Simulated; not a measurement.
Consider CuI in the wurtzite structure (space group P6_3mc, No. 186).

```
CELL_PARAMETERS angstrom
      4.18699     0.00000     0.00000
     -2.09349     3.62604     0.00000
      0.00000     0.00000     6.89779
ATOMIC_POSITIONS crystal
  Cu 0.66667 0.33333 0.87373
  Cu 0.33333 0.66667 0.37373
  I  0.66667 0.33333 0.50127
  I  0.33333 0.66667 0.00127
```

Cartesian axes are those of the cell as printed.

All numbers come from an electronic-structure code, PBEsol, PAW, cutoff 420 eV, no SOC.

Modification: the cell is stretched by 3.86 % along y with no lateral relaxation, atoms relaxed at fixed cell.

Q: Predict the stress tensor and what it implies for the stiffness.

A: Stress of the strained cell less that of the base (GPa, compression positive):
```
  -1.33    0.00    0.00
   0.00   -2.58    0.00
   0.00    0.00   -1.09
```

Then −Δσ_ii/ε with ε = 0.0386 gives secant stiffness values (nonlinear terms included at this strain): C22 ≈ 67 GPa, C12 ≈ 34 GPa and C23 ≈ 28 GPa.

As a check, the harmonic strain energy −½ V₀ Δσ:ε is 8.2 meV/atom; the computed energy rise is 8.4 meV/atom.

No phonon test of stability was made. The final runs are not spin-polarised. This is not the structure that CuI has at room temperature and ambient pressure.
